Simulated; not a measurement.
Base system: Pb in the fcc (Cu type) structure (space group Fm-3m, No. 225; a = 5.040 Å; relaxed with 0.1 eV smearing). Axes: x, y, z lie along the cube axes.

All numbers come from PBE (PAW, no spin-orbit coupling).

Before the change:

The volume per atom is 32.01 Å³.

The change: compressive biaxial strain of 0.50 % in the plane normal to [001], as in epitaxy on a mismatched substrate; the out-of-plane cell vector and the atoms relax.

**Question.** How does this affect the in-plane stress and volume per atom?

**Answer.** The mean in-plane stress (compression positive) comes out as +0.2 GPa; the volume per atom shrinks by 0.08 Å³ (32.01 Å³ → 31.93 Å³).

No phonon test of stability was made.
